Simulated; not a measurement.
Starting structure for S on the 1x1 (0001) surface of hexagonal WC (cut with top plane W), one in a 2x1 cell, started at the site 'over C at depth 1.4 Å'.

```xyz
15
Lattice="5.8441 0.0000 0.0000 -1.4610 2.5306 0.0000 0.0000 0.0000 28.0000" Properties=species:S:1:pos:R:3 pbc="T T T"
W      0.0000     0.0000     9.7753
W      2.9221     0.0000     9.7753
C      1.4610     0.8435    11.1335
C      4.3831     0.8435    11.1335
W      0.0000     0.0000    12.5749
W      2.9221     0.0000    12.5749
C      1.4610     0.8435    14.0000
C      4.3831     0.8435    14.0000
W      0.0000     0.0000    15.4251
W      2.9221     0.0000    15.4251
C      1.4610     0.8435    16.8665
C      4.3831     0.8435    16.8665
W      0.0000     0.0000    18.2247
W      2.9221     0.0000    18.2247
S      1.4610     0.8435    20.3847
```

Method: PBE (plane waves to 420 eV, PAW).

Slab: 15 atoms, 8.4 Å thick at the start under the adsorbate (thin: gaps and levels are the slab's own); k 6x12x1, smearing 0.1 eV, dipole-corrected; 6 atoms held, the rest relaxed; symmetry of the start imposed; no spin, no spin-orbit, no U, no dispersion correction. Held atoms (counted from 1): 1, 2, 3, 4, 5, 6.

Question: Which atoms move most when this structure relaxes, how far, and what energy is gained?

Answer: the energy falls by 1.22 eV. At the end it is bonded to 3 W. In PBE it is, or lies within 0.03 eV of, the lowest of the starts that converged. Moves over a fifth of the largest (Å, atoms counted from 1):

```csv
atom,Δx,Δy,Δz
S15,0.00,0.00,-0.45
```

Path of the relaxation:

```
step  E − E_final (eV)  largest force component (eV/Å)
----  ----------------  ------------------------------
1                1.221                           3.815
2                0.330                           2.665
3                0.040                           0.948
4                0.009                           0.286
5                0.000                           0.038
7                0.000                           0.039
9                0.000                           0.005
```
